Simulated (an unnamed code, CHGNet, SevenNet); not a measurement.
## SiNi2 (P6₃/mmc, No. 194, 6 atoms in the cell; start mp-507; a measured phase of this formula has another space group): lattice parameter a by level of theory

No measured value is used here.

```
level (code)           value (Å)
---------------------  ---------
CHGNet 0.3.0               3.913
CHGNet-r²SCAN              3.888
SevenNet-0                 3.918
PBE-D3(BJ) (unnamed code)          [?]
r²SCAN+rVV10 (unnamed code)      3.864
```

### Question
Some entries are withheld; supply them.

### Answer

- PBE-D3(BJ) (unnamed code), value (Å): 3.871

The crystal itself was run without spin with PBE-D3(BJ), r²SCAN+rVV10; a magnetic state was not tried in these runs. CHGNet 0.3.0, CHGNet-r²SCAN, SevenNet-0, PBE-D3(BJ), r²SCAN+rVV10: the relaxation could not lower the start's symmetry, so the cell can be a saddle point above a distorted one. Cutoffs differ between the levels. The unnamed code's density-functional and Hartree–Fock values are scalar-relativistic unless marked +SOC, with PAW data made under PBE.

Machine-learned potentials (CHGNet 0.3.0, CHGNet-r²SCAN, SevenNet-0) are trained on DFT data: a solid inside that data is no test of them.

A start named mp-… is a Materials Project structure, which need not be a measured phase.
